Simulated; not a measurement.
For B (model structure, started from the lonsdaleite type and relaxed to flat honeycomb layers stacked directly above each other, P6/mmm, No. 191, 2 atoms in the primitive cell), LDA (PAW) gives:

equilibrium lattice constant a: 2.979 Å
lattice parameter c: 1.902 Å
cohesive energy: 6.37 eV/atom

Q: What does r²SCAN+rVV10 (PAW) give for the same quantities?

A: 
- lattice constant a: 3.001 Å (goes up by 0.7 %)
- lattice parameter c: 1.949 Å (goes up by 2.5 %)
- cohesive energy: 5.51 eV/atom (shrinks by 0.86 eV/atom)

Changes are worked out from the printed values.

Unless a cell is named, each level is at its own relaxed cell (LDA 7.31, r²SCAN+rVV10 7.60 Å³/atom).

The program's density-functional and Hartree–Fock values are scalar-relativistic unless marked +SOC, with PAW data made under PBE.

A model structure was made by putting elements into a prototype or built by hand; it is no filed structure, need not be a known phase, and can be a saddle point held by its symmetry.

The program is a quantum-chemistry and plane-wave code.
